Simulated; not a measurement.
Starting structure for Au on the 1x1 (0001) surface of corundum (cut with top plane Al), one in a 1x1 cell, started at the site 'top Al'.

Host crystal: corundum, with a band gap (PBE, scalar-relativistic without spin-orbit coupling).

```xyz
21
Lattice="4.8088 0.0000 0.0000 -2.4044 4.1645 0.0000 0.0000 0.0000 27.5000" Properties=species:S:1:pos:R:3 pbc="T T T"
Al     2.4044     1.3882    10.3794
O      1.5165     2.8397    10.4714
O     -0.8131     4.0580    10.4714
O     -0.7034     1.4313    10.4714
Al     0.0000     0.0000    11.3378
Al     0.0000     2.7763    11.6260
O      0.7586     1.2920    12.6382
O     -1.6648     2.8615    12.6382
O      3.3105     0.0110    12.6382
Al     2.4044     1.3882    13.5459
Al     0.0000     0.0000    13.9541
O      3.9026     1.3772    14.8618
O      1.6648     2.6911    14.8618
O      1.6458     0.0962    14.8618
Al     0.0000     2.7763    15.8740
Al     2.4044     1.3882    16.1622
O      0.7034     4.1214    17.0286
O      0.8131     1.4946    17.0286
O     -1.5165     2.7130    17.0286
Al     0.0000     0.0000    17.1206
Au     2.4044     4.1645    19.7606
```

Level of theory: PBE (plane waves to 420 eV, PAW).

Model: 21-atom slab, 6.7 Å thick at the start under the adsorbate (thin: gaps and levels are the slab's own), 6x6x1 mesh, Fermi-Dirac 0.01 eV, dipole correction, 9 atoms held, the rest relaxed; start symmetry kept, larger cells not searched; spin-polarised, no spin-orbit, no U, no dispersion correction. Held atoms (counted from 1): 1, 2, 3, 4, 5, 6, 7, 8, 9.

### Question
Which atoms move most when this structure relaxes, how far, and what energy is gained?

### Answer
the energy falls by 0.20 eV. The run ends with a moment of 0.0 μB a cell, a value that depends on the mesh. At the end it is bonded to Al. In PBE this state lies 0.04 eV over the lowest of the starts that converged ('bridge O-O (span 2.6 Å)'). Moves over a fifth of the largest (Å, atoms counted from 1):

| atom | Δx | Δy | Δz |
|---|---|---|---|
| Al20 | 0.00 | 0.00 | 0.32 |
| Au21 | 0.00 | 0.00 | 0.18 |

Path of the relaxation:

| step | E − E_final (eV) | largest force component (eV/Å) |
|---|---|---|
| 1 | 0.197 | 1.086 |
| 2 | 0.103 | 0.789 |
| 3 | 0.010 | 0.302 |
| 4 | 0.002 | 0.127 |
| 5 | 0.000 | 0.038 |
| 6 | 0.000 | 0.022 |
